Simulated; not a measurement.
A structure of (Pb,Sn)Se alloy cell Pb7SnSe8 (rock salt start) off equilibrium:

```xyz
32
Lattice="-6.1917 6.1917 6.1917 6.1917 -6.1917 6.1917 6.1917 6.1917 -6.1917" Properties=species:S:1:pos:R:3 pbc="T T T"
Pb     6.1971     3.0913    -3.0958
Pb     6.1960    -0.0043     0.0000
Sn     6.1876    -3.0999     3.0958
Pb     3.0914     6.1872    -3.0958
Pb    -0.0044     0.0044    -0.0094
Pb     3.0915     3.1002     0.0000
Pb     3.1004    -0.0054     3.0958
Pb     6.1872     3.1013     3.0958
Pb     3.1002    -3.1002     6.1823
Pb     0.0043     6.1874     0.0000
Pb     0.0045     3.1003     3.0958
Sn     3.0999     6.1957     3.0958
Pb    -0.0044     0.0044     6.2011
Pb     3.0915     3.1002     6.1917
Pb    -3.1012     6.1962     3.0958
Pb    -3.0915     3.0915     6.2011
Se     3.0957    -0.0001     6.1917
Se    -3.0961     3.0961     3.0958
Se     3.0960     6.1919     0.0242
Se    -0.0001     3.0957     6.2159
Se     3.0961     3.1196     3.0958
Se    -0.0231     0.0231     9.2875
Se     0.0002     9.2877     0.0000
Se     3.0957    -0.0001     0.0000
Se     0.0238     6.1919     3.0958
Se     3.1189    -3.1189     3.0958
Se     9.2877     0.0002    -0.0242
Se    -0.0001     3.0957    -0.0242
Se     3.0721     3.0956    -3.0958
Se     0.0002    -0.0002     3.0958
Se     6.1919     3.0960     0.0000
Se     6.1914    -0.0237     3.0958
```

The numbers are results of PBE (plane waves to 420 eV, PAW), not measurements. Scalar-relativistic, without spin–orbit coupling. Its k-point mesh 3×3×3, Fermi–Dirac width 0.01 eV.

Task: What forces act on the atoms (eV/Å, in the order given), and what is the pressure?

Result: 
```tsv
atom	Fx	Fy	Fz
Pb1	-0.012	0.011	0.000
Pb2	-0.011	0.011	0.000
Sn3	0.009	0.009	0.000
Pb4	0.012	0.012	0.000
Pb5	0.010	-0.010	0.024
Pb6	0.011	-0.011	0.000
Pb7	-0.011	0.012	0.000
Pb8	0.011	-0.012	0.000
Pb9	-0.010	0.010	0.024
Pb10	-0.011	0.011	0.000
Pb11	-0.012	-0.012	0.000
Sn12	-0.009	-0.009	0.000
Pb13	0.010	-0.010	-0.024
Pb14	0.011	-0.011	0.000
Pb15	0.012	-0.011	0.000
Pb16	-0.010	0.010	-0.024
Se17	0.001	0.001	0.000
Se18	0.001	-0.001	0.000
Se19	-0.001	-0.001	0.061
Se20	0.001	0.001	0.061
Se21	-0.001	0.062	0.000
Se22	-0.064	0.064	0.000
Se23	-0.001	-0.001	0.000
Se24	0.001	0.001	0.000
Se25	0.062	-0.001	0.000
Se26	0.064	-0.064	0.000
Se27	-0.001	-0.001	-0.061
Se28	0.001	0.001	-0.061
Se29	-0.062	0.001	0.000
Se30	-0.001	0.001	0.000
Se31	-0.001	-0.001	0.000
Se32	0.001	-0.062	0.000
```

Pressure: 0.20 GPa.
